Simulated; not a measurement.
**Worked sum: formation energy of NaZnH3 (Pnma) from the elements**

Subject: the formation energy of NaZnH3 (Pnma) from the elements. Reaction: Zn (hcp) + Na (bcc) + 3/2 H2 (gas) → NaZnH3 (Pnma). The sign is products less reactants. The value is per atom of the solid.

NaZnH3 (Pnma), 20 atoms in the cell; this is a structure built by hand that this text hasn't matched to a measured one. Conventional cell: a = 5.1882 Å, b = 7.3786 Å, c = 5.2196 Å, α = β = γ = 90.00°.

Method: PAW, neutral cells at 0 K with nuclei at rest, on structures from PBE. The program runs with its default PAW set. Other levels take these structures. The lattices are those relaxed with PBE, so at other levels the solids can be strained. Larger cells are relaxed from a start prepared with the learned potential CHGNet, on a coarser mesh till forces fall under 0.03 eV/Å, which some starts already meet. A dispersion term (D3(BJ), or D4 for r2SCAN) was computed beside these levels and is taken off wherever the name lacks it.

Total energies of the cells in eV, at zero smearing width. They compare only within one column; the weights balance every element.

```json
[
 {"cell": "NaZnH3 (Pnma)", "atoms": "20", "weight": "+1", "r2SCAN": "-19450.07804"},
 {"cell": "Zn (hcp)", "atoms": "2", "weight": "−2", "r2SCAN": "-6651.32185"},
 {"cell": "Na (bcc)", "atoms": "1", "weight": "−4", "r2SCAN": "-1488.61466"},
 {"cell": "H2 (gas)", "atoms": "2", "weight": "−6", "r2SCAN": "-31.88989"}
]
```

r2SCAN: (-19450.07804) − 2 × (-6651.32185) − 4 × (-1488.61466) − 6 × (-31.88989) = -1.636 eV; dividing by 20 atoms gives -0.08 eV/atom.

What follows from the r2SCAN value: A formula unit of NaZnH3 has 5 atoms, so it forms with -0.0818 × 5 = -0.409 eV, or -39.5 kJ/mol at 96.485 kJ/mol per eV.
